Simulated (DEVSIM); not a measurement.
## abrupt In0.49Ga0.51P n-p junction

System: abrupt In0.49Ga0.51P n-p junction, at 300 K.

```csv
layer (left to right),material,thickness (μm),Nd (cm⁻³),Na (cm⁻³),τn (s),τp (s)
1,In0.49Ga0.51P,16.0,3.6e15,-,1.7e-9,1.7e-9
2,In0.49Ga0.51P,34.0,-,8e15,1.7e-9,1.7e-9
```

Left contact: ohmic. Right contact: ohmic. Voltage is applied to the left contact. Recombination: SRH at mid-gap, Auger. Mobility is constant in doping.

This is a model device: material constants are rounded textbook-type values typed into the input, and sizes, dopings and lifetimes were drawn at random. Values at 300 K.

```
parameter      In0.49Ga0.51P
-------------  -------------
gap (eV)                1.89
affinity (eV)              4
permittivity            11.8
Nc (cm⁻³)               9e17
Nv (cm⁻³)             1.3e19
μn (cm²/Vs)             1500
μp (cm²/Vs)               80
Cn (cm⁶/s)             3e-30
Cp (cm⁶/s)             3e-30
```

Simulated with DEVSIM: 1D drift-diffusion, Boltzmann statistics, complete ionisation; no tunnelling, impact ionisation, image-force lowering or self-heating.

- Potential step across the device at zero bias: 1.556 V
- Largest field in the device at zero bias: 34000 V/cm
- Dark forward voltage at 1 A/cm²: 1.457 V

Dark forward current:

(V (V), J (A/cm²)): (-0.05, -1.1e-13); (-0.15, -1.1e-12); (-0.20, -3.1e-12); (-0.30, -2.3e-11); (-0.40, -1.6e-10); (-0.50, -1.2e-9); (-0.55, -3.2e-9); (-0.65, -2.4e-8); (-0.75, -1.7e-7); (-0.80, -4.7e-7); (-0.90, -3.6e-6); (-1.00, -2.7e-5); (-1.05, -7.6e-5); (-1.15, -0.00063); (-1.25, -0.0061); (-1.35, -0.086); (-1.40, -0.32); (-1.50, -1.8); (-1.60, -4.2); (-1.65, -5.5); (-1.75, -8.3); (-1.85, -11); (-1.90, -13); (-2.00, -16); (-2.10, -19); (-2.20, -22); (-2.25, -24); (-2.35, -28)

Small-signal capacitance in reverse bias (quasi-static):

```tsv
V (V)	C (nF/cm²)
0.1	11.4
0.25	10.9
0.5	10.2
0.75	9.60
1	9.11
1.5	8.32
2	7.70
2.5	7.20
3.25	6.61
4	6.14
5	5.65
```
